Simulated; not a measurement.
Consider this model of molten Sb44Se66. The frame is taken from the liquid, at a set temperature of 1200 K (mean kinetic temperature of the stretch 1288 K), run with the CHGNet potential and a short-range wall. The volume is set by the preparation, not predicted. It is a model cell: composition and starting density were chosen by hand, and all elements were melted together. Levels lie close to the Fermi energy in this frame, and no moments were tried. The stretch lasted under a few ps.

```
Sb2Se3
1.0
   15.05846     0.00000     0.00000
    0.00000    15.05846     0.00000
    0.00000     0.00000    15.05846
Sb Se
44 66
Direct
  0.87882   0.29614   0.34518
  0.19590   0.26656   0.72961
  0.04960   0.32390   0.49772
  0.51277   0.32057   0.00856
  0.19004   0.05814   0.58823
  0.73325   0.06095   0.93395
  0.14799   0.52204   0.53694
  0.71721   0.29241   0.67006
  0.11297   0.90727   0.01486
  0.53463   0.98337   0.81279
  0.34641   0.01284   0.27846
  0.74589   0.56974   0.59306
  0.30437   0.67042   0.75764
  0.29862   0.87773   0.56935
  0.52637   0.06447   0.21094
  0.02565   0.45004   0.92703
  0.78194   0.90021   0.77142
  0.37812   0.44814   0.47545
  0.36571   0.33421   0.81264
  0.83362   0.63556   0.08192
  0.69858   0.88485   0.35454
  0.57711   0.35609   0.24263
  0.56096   0.82421   0.21854
  0.35880   0.94692   0.92649
  0.82329   0.69696   0.78006
  0.95188   0.82668   0.21474
  0.58089   0.75336   0.92078
  0.44271   0.56418   0.33177
  0.83741   0.26260   0.84651
  0.63238   0.54356   0.93797
  0.57767   0.12027   0.55076
  0.82913   0.02658   0.45978
  0.19148   0.30348   0.20498
  0.11089   0.84104   0.61980
  0.07976   0.51796   0.12443
  0.18038   0.98257   0.40137
  0.76435   0.15835   0.23193
  0.12300   0.00153   0.77965
  0.40003   0.71460   0.00275
  0.88665   0.50246   0.27198
  0.99719   0.06102   0.07641
  0.25391   0.19752   0.05038
  0.20249   0.67295   0.26708
  0.07792   0.61543   0.80293
  0.06987   0.79442   0.35452
  0.77540   0.74020   0.22159
  0.43299   0.66018   0.47415
  0.85859   0.40968   0.65546
  0.49713   0.17975   0.81541
  0.56367   0.69564   0.35698
  0.93090   0.90653   0.40135
  0.59530   0.52455   0.50883
  0.16861   0.40085   0.00818
  0.76878   0.79159   0.61400
  0.28601   0.80484   0.22834
  0.56153   0.37023   0.60988
  0.94955   0.17572   0.46567
  0.20293   0.35370   0.55542
  0.72003   0.48565   0.27186
  0.72688   0.06459   0.59923
  0.66335   0.35757   0.08282
  0.37372   0.84885   0.75325
  0.30412   0.45384   0.26445
  0.66541   0.15988   0.10137
  0.02835   0.98702   0.60497
  0.93027   0.41442   0.06820
  0.05018   0.62275   0.63926
  0.38800   0.07041   0.04167
  0.00895   0.67793   0.06754
  0.84949   0.59629   0.90541
  0.37603   0.22772   0.17471
  0.08727   0.37986   0.30641
  0.25886   0.65783   0.52751
  0.65046   0.67612   0.71984
  0.16902   0.86693   0.84782
  0.39772   0.24508   0.66112
  0.92759   0.21298   0.17891
  0.93375   0.85968   0.73527
  0.21973   0.65150   0.07669
  0.48518   0.86725   0.06062
  0.86501   0.12056   0.74125
  0.34811   0.09504   0.77329
  0.77375   0.35476   0.52507
  0.36596   0.50489   0.64875
  0.64235   0.21164   0.87181
  0.77539   0.84148   0.92032
  0.90732   0.14289   0.96380
  0.44386   0.62286   0.84764
  0.17947   0.48216   0.82698
  0.90910   0.52847   0.42673
  0.49019   0.98529   0.62348
  0.68783   0.31328   0.35337
  0.57379   0.80431   0.73552
  0.35483   0.89349   0.41688
  0.51441   0.46755   0.08572
  0.35285   0.61706   0.13736
  0.58902   0.03271   0.39633
  0.98554   0.68304   0.28043
  0.02325   0.78853   0.92495
  0.70948   0.46741   0.76959
  0.64560   0.67280   0.09110
  0.89247   0.99625   0.26159
  0.28603   0.12607   0.45887
  0.13072   0.16523   0.83716
  0.66475   0.82614   0.51122
  0.50072   0.29598   0.47936
  0.17882   0.01327   0.14568
  0.98682   0.25072   0.74958
  0.52524   0.44903   0.84194
  0.64966   0.95926   0.16404
```

Method: PBE, scalar-relativistic without spin-orbit coupling, PAW (unnamed code default set, large-core Se) (plane waves to 420 eV). Sampling: the zone centre alone; Fermi-Dirac width 0.1 eV; no spin polarisation. One k-point is coarse where levels lie close to the Fermi energy, as here: forces can move by some tenths of an eV/Å on a denser mesh.

What static pressure (without the ions' kinetic part) does the frame have on this sampling and cutoff?

2.35 GPa

Predict the force on each atom.


```tsv
atom	Fx	Fy	Fz
Sb1	1.00	-0.12	-0.31
Sb2	1.09	0.78	-1.03
Sb3	-1.16	0.50	-0.76
Sb4	-0.37	-0.98	-0.92
Sb5	1.25	0.14	0.45
Sb6	-0.20	0.31	-0.30
Sb7	-0.25	0.40	-0.82
Sb8	-0.68	-0.50	0.85
Sb9	-0.08	0.25	0.78
Sb10	-0.53	0.50	-0.50
Sb11	-0.77	0.33	-0.08
Sb12	-0.29	-0.42	-0.11
Sb13	0.10	0.31	-0.40
Sb14	-0.73	0.27	2.37
Sb15	-0.47	0.42	0.41
Sb16	-0.83	-0.28	-0.61
Sb17	-1.95	2.47	-1.49
Sb18	0.14	-0.78	0.32
Sb19	-0.20	-0.02	-0.84
Sb20	-0.25	-0.59	0.39
Sb21	0.55	0.62	-0.27
Sb22	-1.17	0.80	-1.03
Sb23	-0.45	-1.06	0.13
Sb24	0.57	0.43	-0.79
Sb25	0.30	0.08	-0.69
Sb26	-0.85	1.34	-1.71
Sb27	0.66	-0.46	0.40
Sb28	0.11	-0.28	-0.57
Sb29	-0.05	-0.28	-0.35
Sb30	0.80	0.25	0.49
Sb31	-0.84	-0.40	-0.10
Sb32	-0.97	1.24	-0.24
Sb33	0.97	0.62	-0.15
Sb34	0.04	-1.21	-0.19
Sb35	-0.24	-0.77	-0.32
Sb36	0.98	0.25	-0.04
Sb37	1.30	-0.72	1.16
Sb38	-0.92	1.55	-1.63
Sb39	-0.35	0.97	-0.62
Sb40	0.18	-0.41	-1.57
Sb41	0.86	-0.95	1.22
Sb42	0.53	-1.17	-0.03
Sb43	-0.62	-0.12	0.64
Sb44	0.43	0.52	0.94
Se45	1.51	0.29	0.86
Se46	0.47	0.79	0.17
Se47	-0.49	0.67	-0.01
Se48	0.48	-0.02	-0.33
Se49	-0.41	-0.94	-0.10
Se50	0.28	-0.32	0.59
Se51	0.70	-0.65	0.05
Se52	0.63	0.14	0.49
Se53	0.65	-0.30	1.26
Se54	1.54	0.20	-0.69
Se55	0.71	1.33	-0.08
Se56	-0.83	0.32	-0.31
Se57	0.02	-0.27	-0.27
Se58	1.24	-0.16	0.15
Se59	-0.56	0.39	-0.05
Se60	0.99	-0.17	0.74
Se61	0.26	-0.25	-0.11
Se62	-0.56	-0.91	-0.52
Se63	-0.30	-0.31	0.20
Se64	-0.30	0.28	-1.48
Se65	-1.04	0.43	-0.36
Se66	-0.03	0.33	0.68
Se67	-0.64	0.09	-0.49
Se68	0.30	0.38	0.14
Se69	-0.20	0.61	-0.43
Se70	-0.07	-0.94	0.80
Se71	-0.24	0.29	0.14
Se72	-1.13	0.16	1.07
Se73	0.26	0.34	-0.25
Se74	0.34	-1.96	0.60
Se75	1.04	-2.13	0.71
Se76	-0.28	0.34	0.44
Se77	-0.73	0.41	0.60
Se78	2.12	-0.45	-0.26
Se79	-1.92	0.00	-0.53
Se80	-0.53	0.02	-0.66
Se81	0.12	0.75	0.43
Se82	-0.66	-0.04	0.39
Se83	0.94	0.48	-0.99
Se84	-0.04	-0.39	0.44
Se85	1.40	0.21	0.65
Se86	-0.52	-1.01	1.94
Se87	-0.84	0.03	-0.55
Se88	-0.36	-0.19	-0.12
Se89	0.95	-0.15	-0.82
Se90	0.07	0.20	2.15
Se91	0.23	0.23	0.57
Se92	0.85	-1.03	1.31
Se93	-1.10	1.38	0.27
Se94	0.21	0.03	-1.72
Se95	-0.38	1.72	0.52
Se96	1.91	-1.55	0.61
Se97	-0.35	0.14	-0.72
Se98	0.06	-2.81	0.64
Se99	-0.52	-0.86	-0.19
Se100	-0.33	-0.24	-0.54
Se101	-0.35	0.36	-0.31
Se102	0.23	0.34	0.05
Se103	-0.39	-0.13	-0.94
Se104	-0.65	-0.44	2.58
Se105	-1.40	-0.22	0.18
Se106	-0.51	0.83	0.04
Se107	0.11	1.05	0.14
Se108	0.02	0.09	-0.32
Se109	-0.04	-1.06	-0.09
Se110	1.38	0.35	-0.45
```
(forces in eV/Å)
